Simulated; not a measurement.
Spinel CdAl2O4, treated with r²SCAN (PAW).

Numerical settings: plane-wave cutoff 560 eV, 8×8×8 k mesh, Fermi–Dirac smearing 0.01 eV, scalar-relativistic PAW data made under PBE.

Energies at three volumes about the minimum:

```tsv
V (Å³/atom)	E − E_lowest (meV/atom)
10.282	2.65
10.492	0.00
10.702	2.48
```

Fit a parabola by hand: where is the minimum, what lattice constant follows, and what is the bulk modulus?

Slopes: (0.00 − 2.65)/(10.492 − 10.282) = -12.619 and (2.48 − 0.00)/(10.702 − 10.492) = 11.810 meV/Å³. Curvature E″ = 2 × (11.810 − (-12.619))/(10.702 − 10.282) = 116.329 meV/Å⁶. From the middle of the first interval, the slope vanishes at V0 = 10.3870 − (-12.619)/116.329 = 10.495 Å³/atom. B = V0 E″ = 10.495 × 116.329 meV/Å³ × 0.1602 GPa per meV/Å³ = 196 GPa. With 56 atoms in the cube, a = (56 × 10.495)^(1/3) = 8.376 Å. The full Birch–Murnaghan fit to all volumes gives V0 = 10.492 Å³/atom and B0 = 196 GPa.
